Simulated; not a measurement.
## (AlSb)1/(InP)5 zinc blende (001) superlattice on AlSb

A (001) superlattice of 1 double layers of AlSb and 5 of InP (both in the zinc blende type), in-plane lattice that of AlSb; the cell holds Al1Sb1In5P5; its two interfaces are unlike, and offsets are their mean.

Computed with PBE (plane waves to 420 eV, PAW). Scalar-relativistic, without spin–orbit coupling; with elements this heavy it can move edges by tenths of an eV. Its k-point mesh 6×6×2, Fermi–Dirac width 0.01 eV.

```
Quantity                                                                               Result
----------------------------------------------------------------------  ---------------------
period                                                                                17.24 Å
in-plane lattice vector                                                               4.404 Å
strain of bulk InP held on this lattice, in plane and along the normal  +4.51 %, then -4.90 %
PBE gap of the superlattice over the mesh and listed points off it                    0.16 eV
```

```
CELL_PARAMETERS angstrom
      4.40354     0.00000     0.00000
      0.00000     4.40354     0.00000
      0.00000     0.00000    17.24433
ATOMIC_POSITIONS crystal
  Al 0.00000 0.00000 0.98684
  Sb 0.50000 0.00000 0.07486
  In 0.50000 0.50000 0.17679
  P  0.00000 0.50000 0.25943
  In 0.00000 0.00000 0.34185
  P  0.50000 0.00000 0.42385
  In 0.50000 0.50000 0.50602
  P  0.00000 0.50000 0.58811
  In 0.00000 0.00000 0.67024
  P  0.50000 0.00000 0.75233
  In 0.50000 0.50000 0.83448
  P  0.00000 0.50000 0.91789
```
